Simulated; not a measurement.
CdSe under load (space group F-43m), PBEsol with spin-orbit coupling, rigid bands. Condition of this run: hydrostatic pressure 10 GPa (the target of the relaxation). The zinc-blende structure is held here; real CdSe turns to rock salt well below this pressure, so the cell is hypothetical. Band gap 0.62 eV, N_c = 4.65e17 cm⁻³ and N_v = 2.16e19 cm⁻³ at 300 K, conductivity masses of 0.0761 mₑ (electrons) and 0.611 mₑ (holes). Take k_BT = 0.02585 eV.

Task: What thermal injection velocity √(2k_BT/πm) limits a ballistic channel?

Result: 1.95e7 cm/s for electrons and 6.88e6 cm/s for holes, a ratio of √(m_h/m_e) = 2.83, for dilute carriers.

Task: Find the intrinsic carrier density and the intrinsic Fermi level.

Result: n_i = √(N_c N_v) exp(−E_g/2k_BT) = 3.17e18 × exp(−11.99) = 2.0e13 cm⁻³. The level lies (k_BT/2) ln(N_v/N_c) = 50 meV from mid-gap (positive towards the conduction band). Each 0.1 eV added to the gap lowers n_i by a factor of 6.9.

Rigid bands with the computed gap, which PBEsol underestimates, so n_i comes out far too high; masses take one relaxation time for all states.
